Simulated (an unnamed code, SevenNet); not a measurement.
For KYO2 (R-3m, No. 166, 4 atoms in the primitive cell; a and c are those of the hexagonal cell, three times as large; start mp-8409), the machine-learned potential SevenNet-0 (trained on PBE and PBE+U data) gives:

```
Quantity                Value
-------------------  --------
lattice parameter a   3.491 Å
c axis length        18.812 Å
```

Question: What does PBEsol in the unnamed code (PAW) give for the same quantities?

Answer: 
- lattice constant a: 3.437 Å (falls by 1.5 %)
- lattice parameter c: 18.443 Å (drops by 2.0 %)

Changes are worked out from the printed values.

Unless a cell is named, each level is at its own relaxed cell (SevenNet-0 16.55, PBEsol 15.72 Å³/atom).

Caveats: the relaxation could not lower the start's symmetry, so the cell can be a saddle point above a distorted one (SevenNet-0, PBEsol). The unnamed code's density-functional and Hartree–Fock values are scalar-relativistic unless marked +SOC, with PAW data made under PBE.

A start named mp-… is a Materials Project structure, which need not be a measured phase.

The unnamed code is an electronic-structure program.
